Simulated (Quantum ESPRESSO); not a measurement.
```
CsPbBr3
1.0
    5.88914     0.00000     0.00000
    0.00000     5.88914     0.00000
    0.00000     0.00000    24.92290
Cs Pb Br
2 2 6
Direct
  0.00000   0.00000   0.44033
  0.00000   0.00000   0.67901
  0.50000   0.50000   0.32099
  0.50000   0.50000   0.55967
  0.50000   0.50000   0.44033
  0.00000   0.50000   0.32099
  0.50000   0.00000   0.32099
  0.50000   0.50000   0.67901
  0.00000   0.50000   0.55967
  0.50000   0.00000   0.55967
```

Method: vdW-DF-cx, PseudoDojo standard norm-conserving (PBE) pseudopotentials (plane waves; Quantum ESPRESSO 7.5).

The set-up and first iterations of a Quantum ESPRESSO log for a (001) slab of CsPbBr3 (cut from a parent of space group no. 221; 10 atoms in the cell):

```
     Message from routine setup:
     using ibrav=0 with symmetry is DISCOURAGED, use correct ibrav instead
     G-vector sticks info
     --------------------
     sticks:   dense  smooth     PW     G-vecs:    dense   smooth      PW
     Sum        2561    2561    673               413193   413193   56845

     bravais-lattice index     =            0
     lattice parameter (alat)  =      11.1289  a.u.
     unit-cell volume          =    5833.1014 (a.u.)^3
     number of atoms/cell      =           10
     number of atomic types    =            3
     number of electrons       =        88.00
     number of Kohn-Sham states=           53
     kinetic-energy cutoff     =      65.0000  Ry
     charge density cutoff     =     260.0000  Ry
     scf convergence threshold =      1.0E-11
     mixing beta               =       0.3000
     number of iterations used =            8  local-TF  mixing
     Exchange-correlation= VDW-DF-CX
   [... lines left out ...]
     %   R. Sabatini et al., J. Phys.: Condens. Matter 24, 424209 (2012).   %
     %                                                                      %
     %%%%%%%%%%%%%%%%%%%%%%%%%%%%%%%%%%%%%%%%%%%%%%%%%%%%%%%%%%%%%%%%%%%%%%%%

     %%%%%%%%%%%%%%%%%%%%%%%%%%%%%%%%%%%%%%%%%%%%%%%%%%%%%%%%%%%%%%%%%%%%%%%%
     %                                                                      %
     %  vdW-DF NEWS:                                                        %
     %                                                                      %
     %  * vdW-DF3 is now available. DOI: 10.1021/acs.jctc.0c00471           %
     %    use with input_dft = 'vdW-DF3-opt1' or 'vdW-DF3-opt2'             %
     %                                                                      %
     %  * Unscreened and range-separated hybrid vdW-DF-cx functionals       %
     %    DOI: 10.1063/1.4986522 and 10.1088/1361-648X/ac2ad2               %
     %    use with input_dft = 'vdW-DF-cx0'    and 'vdW-DF-ahcx'            %
     %  * Unscreened and range-separated hybrid vdW-DF2-b86r functionals    %
     %    DOI: 10.1063/1.4986522 and DOI: 10.1103/PhysRevX.12.041003        %
     %    use with input_dft = 'vdW-DF2-br0' and 'vdW-DF2-ahbr'             %
     %                                                                      %
     %%%%%%%%%%%%%%%%%%%%%%%%%%%%%%%%%%%%%%%%%%%%%%%%%%%%%%%%%%%%%%%%%%%%%%%%
     Self-consistent Calculation

     iteration #  1     ecut=    65.00 Ry     beta= 0.30

     Threshold (ethr) on eigenvalues was too large:
     Diagonalizing with lowered threshold

     total energy              =    -562.35530948 Ry
     estimated scf accuracy    <       0.32878040 Ry

     iteration #  2     ecut=    65.00 Ry     beta= 0.30

     negative rho (up, down):  3.224E-05 0.000E+00

     total energy              =    -562.26141150 Ry
     estimated scf accuracy    <       0.21858822 Ry

     iteration #  3     ecut=    65.00 Ry     beta= 0.30

     total energy              =    -562.29196729 Ry
     estimated scf accuracy    <       0.02196144 Ry
```

Question: How does the run end?

Answer: The run converged in 31 iterations. Its thresholds were met; that alone does not show that basis and mesh suffice. Warnings to mind: c_bands:  1 eigenvalues not converged. It ends on: free energy E − TS -7650.3360 eV; top of the valence band (on the code's own zero) -1.76 eV; gap on the k-point mesh 3.08 eV; pressure averaged over the cell with its vacuum -0.36 GPa; largest force (vector length) 0.489 eV/Å. The log goes on:

```
   [... 26 blocks of this kind left out ...]

     iteration # 30     ecut=    65.00 Ry     beta= 0.30

     negative rho (up, down):  1.029E-07 0.000E+00

     total energy              =    -562.28932753 Ry
     estimated scf accuracy    <          1.2E-11 Ry

     iteration # 31     ecut=    65.00 Ry     beta= 0.30
     End of self-consistent calculation

     the Fermi energy is     0.1336 ev

!    total energy              =    -562.28932753 Ry
     estimated scf accuracy    <          6.8E-12 Ry
     smearing contrib. (-TS)   =       0.00000000 Ry
     internal energy E=F+TS    =    -562.28932753 Ry

     convergence has been achieved in  31 iterations

     Forces acting on atoms (cartesian axes, Ry/au):

     atom    1 type  1   force =     0.00000000    0.00000000   -0.00455036
     atom    2 type  1   force =     0.00000000    0.00000000   -0.01637357
     atom    3 type  2   force =     0.00000000    0.00000000    0.01168335
     atom    4 type  2   force =     0.00000000    0.00000000    0.01079554
     atom    5 type  3   force =     0.00000000    0.00000000   -0.01901499
     atom    6 type  3   force =     0.00000000    0.00000000    0.00475582
     atom    7 type  3   force =     0.00000000    0.00000000    0.00475582
   [... lines left out ...]
     atom   10 type  3   force =     0.00000000    0.00000000    0.00109317

     Total force =     0.031373     Total SCF correction =     0.000008

          total   stress  (Ry/bohr**3)                   (kbar)     P=       -3.64
  -0.00002259   0.00000000   0.00000000           -3.32        0.00        0.00
   0.00000000  -0.00002259   0.00000000            0.00       -3.32        0.00
   0.00000000   0.00000000  -0.00002897            0.00        0.00       -4.26

   JOB DONE.
```

For comparison: a first run (DFT, PBE, plane waves, PseudoDojo standard norm-conserving (PBE) pseudopotentials) was changed to give this one (input_dft: default → vdw-df-cx), and from it to this one the largest force moves little (0.493 to 0.489 eV/Å) and the gap on the mesh goes from 3.112 to 3.081 eV.

The starting cell comes from a database of computed structures (which also holds hypothetical and non-ambient phases and stackings), without a prior relaxation at this level. The slab is cut from that crystal, and its faces are unrelaxed. Its lattice was rescaled in the plane by a random factor within 2.5 % of one. Spin-orbit coupling is off. Spin polarisation is off, though cut faces can carry moments; a gap of a slab can lie between surface states. The Γ-centred 3×3×1 mesh misses the zone corner M, onto which the band edges of cubic CsPbBr3 (at R) project, so the gaps on the mesh are well above the slab's true gap at this level, and the valence band top is read too low. The two faces of this cut differ, and no dipole correction was used.

The run was DFT, vdW-DF-cx, plane waves, PseudoDojo standard norm-conserving (PBE) pseudopotentials. Main settings of its input:

```
key                                         value
-----------  ------------------------------------
ecutwfc                                     65 Ry
occupations                              smearing
smearing                        methfessel-paxton
degauss                              0.0099958 Ry
input_dft                               vdw-df-cx
mixing_mode                              local-TF
potentials   {Cs: Cs.upf, Pb: Pb.upf, Br: Br.upf}
K_POINTS                    automatic 3 3 1 0 0 0
conv_thr                                 1e-11 Ry
mixing_beta                                   0.3
```
